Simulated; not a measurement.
Model: beta-cristobalite SiO2(111) with single silanols, 2x2 cell, lowest Si atoms H-capped and held; cell 10.3 x 10.3 Å at 60°; in-plane lattice constant set by hand; about 7 Å thick over the host's atoms, 24 atoms held. The numbers are results of PBE-D3(BJ) (plane waves to 420 eV, PAW), not measurements. Sampling: 1x1x1 k points. The slab states were run without spin polarisation. No spin-orbit coupling. A thicker slab, a larger cell or a denser mesh can move such energies by a tenth of an eV or more. All energies are electronic energies at 0 K, without vibrations. Each state was relaxed from one prepared geometry.

End state of this step: the surface fragment of SnMe4 exchanges a second ligand with a neighbouring O-H group. Atoms near the product:

```
atom     x (Å)   y (Å)   z (Å)
------  ------  ------  ------
Si(0)   -0.558  -0.588   7.590
O(18)   -1.777   0.524   7.546
O(48)   -0.019  -0.999   9.064
H(49)   -3.514   0.306  11.293
O(54)   -5.516  -0.213   9.288
H(55)   -4.638  -0.470   9.607
Sn(a0)   0.925  -2.504  10.084
C(a5)   -2.834  -0.554  11.264
H(a6)   -3.391  -1.479  11.070
H(a7)   -2.348  -0.644  12.241
H(a8)   -2.073  -0.406  10.490
C(a9)    2.367  -1.417  11.217
H(a10)   3.126  -1.002  10.546
H(a11)   1.850  -0.611  11.748
H(a12)   2.837  -2.103  11.931
C(a13)  -0.671  -3.582  11.010
H(a14)  -1.000  -3.031  11.898
H(a15)  -1.503  -3.686  10.307
H(a16)  -0.294  -4.569  11.297
```

Question: What energy does it take to move CH4 into the gas, one a cell, with the surface relaxed behind it, and what are its closest contacts before it leaves?

Answer: 0.19 eV. Its closest contacts to the rest of the cell: H(49)...H(55) 2.17 Å, H(a6)...H(55) 2.17 Å, C(a5)...H(55) 2.45 Å.

Here SnMe4 is tetramethyltin. The cristobalite slab is an idealised model of a hydroxylated silica surface, not a relaxed bulk phase.
